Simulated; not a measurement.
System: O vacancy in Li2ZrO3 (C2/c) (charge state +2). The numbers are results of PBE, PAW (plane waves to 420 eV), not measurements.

Cell of 96 host sites held at the relaxed PBE lattice; the Γ point alone; Fermi-Dirac width 0.01 eV, spin-restricted; finite-size errors left in. Energies are static. The charge state is imposed; whether it is stable for some Fermi level was not computed. Forms of the defect that were not tried may lie lower.

Barriers: single points on a 2×2×2 k-point mesh shifted by half a step at the bands' geometries (they differ from the bands' own by up to 0.06 eV, and are uncertain by about as much).

The step: one O atom jumps into the vacancy from a nearby O site. Atoms about the jump, Cartesian Å from the middle of the jump, before and after:

```tsv
atom	x0	y0	z0	x1	y1	z1
O1	0.55	-0.60	-1.19	-0.55	0.60	1.19
Li2	-1.31	-0.86	-0.24	-1.83	-0.70	0.36
Zr3	1.48	0.92	-0.03	1.21	1.00	0.23
Li4	-0.59	0.70	-2.28	-0.28	0.84	-2.77
Li5	1.19	-2.24	0.07	1.32	-2.49	0.33
O6	1.64	-0.52	1.41	1.90	-0.66	1.37
O7	-0.74	-2.09	1.25	-0.60	-2.31	1.36
O8	0.22	2.24	-0.99	0.29	2.07	-1.28
O9	-2.41	0.62	-1.02	-2.58	0.68	-1.00
Zr10	0.18	-1.02	2.76	0.18	-0.84	2.61
Li11	-1.64	2.35	-0.07	-1.61	2.08	0.06
O12	-2.30	-2.29	-1.22	-2.22	-2.25	-1.14
Li13	-0.54	-2.27	-2.51	-0.62	-2.38	-2.60
O14	3.06	0.72	-1.16	2.67	0.50	-1.12
O15	-1.46	-0.70	-3.59	-1.38	-0.64	-3.55
O16	1.89	2.29	1.46	2.03	2.36	1.34
Zr17	2.22	-0.87	-2.49	2.50	-0.95	-2.56
O18	0.23	-3.86	-1.06	0.27	-3.94	-1.06
O19	3.06	-2.25	-1.16	2.91	-2.31	-1.06
Zr20	-1.52	-3.68	0.11	-1.47	-3.74	0.12
O21	-3.60	-0.71	1.53	-3.57	-0.70	1.46
Zr22	-3.22	-0.84	-2.40	-3.11	-0.81	-2.34
O23	-1.57	-0.62	3.72	-1.54	-0.71	3.79
Li24	4.22	-0.71	-0.14	3.66	-0.71	0.24
```

Problem. Where do these atoms stand at the saddle point, and how high is it?

Solution. 
```tsv
atom	x	y	z
O1	-0.10	-0.25	-0.15
Li2	-1.82	-0.82	0.20
Zr3	1.42	0.92	0.08
Li4	-0.76	0.68	-1.87
Li5	1.20	-2.44	0.13
O6	2.03	-0.62	1.48
O7	-0.65	-2.42	1.46
O8	0.44	2.29	-1.18
O9	-2.56	0.73	-1.06
Zr10	0.32	-1.00	2.58
Li11	-1.75	2.34	0.02
O12	-2.38	-2.28	-1.11
Li13	-0.58	-2.36	-2.53
O14	2.92	0.58	-1.19
O15	-1.40	-0.64	-3.48
O16	1.84	2.32	1.49
Zr17	2.50	-0.89	-2.62
O18	0.21	-3.83	-1.09
O19	2.92	-2.28	-1.11
Zr20	-1.53	-3.74	0.10
O21	-3.56	-0.71	1.45
Zr22	-3.19	-0.84	-2.39
O23	-1.46	-0.59	3.56
Li24	3.83	-0.73	0.21
```
It lies 1.15 eV above the start and 1.15 eV above the end. The saddle point's order was not checked.
